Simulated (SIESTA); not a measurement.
**Short convergence ladders for a (110) slab of GaSb (cut from a parent of space group no. 216; 8 atoms in the cell)**

```xyz
8
Lattice="6.1305 0.0000 0.0000 0.0000 4.3349 0.0000 0.0000 0.0000 20.5023" Properties=species:S:1:pos:R:3 pbc="T T T"
Ga     0.0000     1.0837     9.1674
Ga     3.0652     3.2512     7.0000
Ga     0.0000     1.0837    13.5023
Ga     3.0652     3.2512    11.3349
Sb     1.5326     1.0837     7.0000
Sb     4.5979     3.2512     9.1674
Sb     1.5326     1.0837    11.3349
Sb     4.5979     3.2512    13.5023
```

Base method: GGA PBEsol, numerical atomic orbitals DZP, PseudoDojo PBEsol standard norm-conserving potentials (rewritten from UPF to PSML) (SIESTA).

Base settings: XC.functional = GGA; XC.authors = PBEsol; potentials = PseudoDojo PBEsol standard; PAO.BasisSize = DZP; PAO.EnergyShift = 0.01 Ry; MeshCutoff = 400 Ry; kgrid.MonkhorstPack = 2 3 1; OccupationFunction = FD; ElectronicTemperature = 20 meV; MaxSCFIterations = 150.

Core times come from one kind of shared machine, to one figure; runs under 30 s give none. They scatter by about a factor of two, so smaller differences say nothing about the cost of a setting.

**The vacuum**

The mesh stays at the base's, so the ladder's end is converged at best in this setting alone.

Only quantities that move along the ladder and can be compared are tabulated; forces are left out, as grid noise moves with the cell; the gap is left out on so coarse a mesh.

```tsv
vacuum between outermost atoms (Å)	free energy less the last step's (meV/atom)	core time / last (rough)
3.0	-162.34	0.6
4.0	-42.85	0.6
5.0	-11.20	0.6
6.0	-0.88	0.6
7.0	0.35	0.6
8.0	-0.02	0.6
10.0	-0.09	0.5
12.0	0.20	0.6
14.0	-0.05	1
17.0	-0.03	0.6
20.0	-0.10	0.6
25.0	-0.06	0.6
30.0	0.00	1
```

Smallest vacuum between outermost atoms (Å) that holds the free energy within 1 meV/atom of the last step, with all finer ones: 6.0; the step before is off by 11 meV/atom.

**The k-point mesh**

Only quantities that move along the ladder and can be compared are tabulated.

| kgrid.MonkhorstPack | free energy less the last step's (meV/atom) | largest difference of a force vector from the last step's (eV/Å) | core time / last (rough) |
|---|---|---|---|
| 1 2 1 | 148.15 | 0.594 | 0.5 |
| 2 2 1 | 158.03 | 0.365 | 0.5 |
| 2 3 1 | 49.02 | 0.108 | 1.0 |
| 3 4 1 | 17.12 | 0.066 | 0.6 |
| 4 5 1 | 5.30 | 0.035 | 0.5 |
| 4 6 1 | 1.78 | 0.021 | 0.5 |
| 5 7 1 | 0.72 | 0.013 | 0.6 |
| 6 8 1 | 0.38 | 0.005 | 0.6 |
| 7 9 1 | 0.24 | 0.003 | 0.6 |
| 8 10 1 | 0.06 | 0.002 | 0.7 |
| 9 12 1 | 0.01 | 0.000 | 0.6 |
| 10 14 1 | 0.00 | 0.000 | 1 |

Coarsest kgrid.MonkhorstPack that holds the free energy within 2 meV/atom of the last step, with all finer ones: 4 6 1; the step before is off by 5.3 meV/atom.

Coarsest kgrid.MonkhorstPack that holds the forces within 0.01 eV/Å of the last step, with all finer ones: 6 8 1; the step before is off by 0.013 eV/Å.

**The cutoff of the real-space grid**

The mesh stays at the base's, so the ladder's end is converged at best in this setting alone.

Only quantities that move along the ladder and can be compared are tabulated; the gap is left out on so coarse a mesh.

```csv
MeshCutoff,free energy less the last step's (meV/atom),core time / last (rough)
200 Ry (213 Ry used),-14.40,0.1
240 Ry (242 Ry used),-7.86,0.1
280 Ry (301 Ry used),-5.20,0.2
340 Ry (368 Ry used),-3.03,0.2
400 Ry (411 Ry used),-1.92,0.5
480 Ry (529 Ry used),-0.81,0.3
600 Ry (602 Ry used),-0.41,0.4
800 Ry (852 Ry used),0.00,1
```

State of the free energy at the end of the ladder: still drifting one way, by 0.81 meV/atom over the last two steps, so the last step is no safe reference.

On the base run: the starting cell has typed, rounded lattice constants, without a prior relaxation at this level. The slab is cut from that crystal, and its faces are unrelaxed. Its lattice was rescaled by up to half a per cent. Values carry the incompleteness of an atom-centred basis.

Left out of this page: 1 run of the series outside the window shown, repeating another row's setting, or not comparable.
